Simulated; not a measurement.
Polymorphs of YB2C2, the program with PBEsol, DFPT electron-phonon coupling, linearised Boltzmann equation; geometry: relaxed with this functional, without spin-orbit coupling.
- P4/mbm, primitive cell of 10: a = 5.327 Å, b = 5.327 Å, c = 3.511 Å, α = 90.00°, β = 90.00°, γ = 90.00°
- P4_2/mmc, primitive cell of 10: a = b = 3.780 Å, c = 7.069 Å, α = β = γ = 90.00°

```
Space group  volume per atom (Å³)  resistivity at 300 K  mean free path at 300 K
-----------  --------------------  --------------------  -----------------------
P4/mbm                       10.0                   [?]                  11.0 nm
P4_2/mmc                     10.1            16.9 μΩ·cm                      [?]
```

Problem. Fill in the missing entries.

Solution. 
- P4/mbm, resistivity at 300 K: 15.1 μΩ·cm
- P4_2/mmc, mean free path at 300 K: 9.7 nm

Metals; harmonic phonons alone scatter; means over directions. The mean free path is weighted by the current that each state carries. Halving the electron mesh moves these values by up to 9 %; q meshes are mostly untested. Some of the runs warned that the eigensolver left states short of its tolerance. Spin-orbit coupling is left out.

Computed structure with no diffraction record at hand here (it may be known, metastable or hypothetical): YB2C2 (P4/mbm), YB2C2 (P4_2/mmc).
